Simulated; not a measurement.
Start from YN in the rock salt structure (space group Fm-3m, No. 225; a = 4.9058 Å). Axes: x, y, z lie along the cube axes.

Computed with PBE (PAW; 420 eV plane waves; no SOC).

Perturbation: the cell is compressed by 1.50 % along z with no lateral relaxation, atoms relaxed at fixed cell.

**Question.** Predict the stress tensor and what it implies for the stiffness.

**Answer.** Stress of the strained cell less that of the base (GPa, compression positive):
```
   1.27    0.00    0.00
   0.00    1.27    0.00
   0.00    0.00    5.17
```

Then −Δσ_ii/ε with ε = -0.0150 gives secant stiffness values (nonlinear terms included at this strain): C33 ≈ 344 GPa, C13 ≈ 85 GPa and C23 ≈ 85 GPa.

Stability against distortions was not tested.
